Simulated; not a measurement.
TMA adsorbed on different surfaces

Method: PBE-D3(BJ) (plane waves to 420 eV, PAW). Energies are static, against the free molecule and the relaxed surface, one molecule a surface cell, each from one prepared geometry; negative means bound. Cells are small and meshes coarse, so shifts of a tenth of an eV are possible. Spin was allowed only where an open shell was expected (on metallic slabs mostly not); no spin-orbit coupling or Hubbard U.

| surface | adsorption energy (eV) | of which D3 dispersion (eV) |
|---|---|---|
| Si(111):Cl | -0.38 | -0.39 |
| alpha-Al2O3(0001), fully hydroxylated | -0.81 | -0.71 |
| Si(111):Br | -0.47 | -0.48 |
| Si(111):F | -0.40 | -0.38 |

On the hydroxylated alumina the molecule's Al binds to a surface O (1.89 Å); on the three silicon surfaces no bond forms. Without dispersion (total less D3 part, at the PBE-D3(BJ) geometries): alpha-Al2O3(0001), fully hydroxylated -0.10 eV; Si(111):Br 0.01 eV; Si(111):F -0.02 eV; Si(111):Cl 0.01 eV.

By what factor does the residence time at 473 K on the strongest binder exceed that on the weakest, for equal prefactors?

Residence times go as exp(-E_ads / kT) with kT = 0.0408 eV, so the ratio is exp((0.81 - 0.38) / 0.0408) = about 10^4.6, for alpha-Al2O3(0001), fully hydroxylated over Si(111):Cl.

Here TMA is trimethylaluminium monomer, Al(CH3)3.
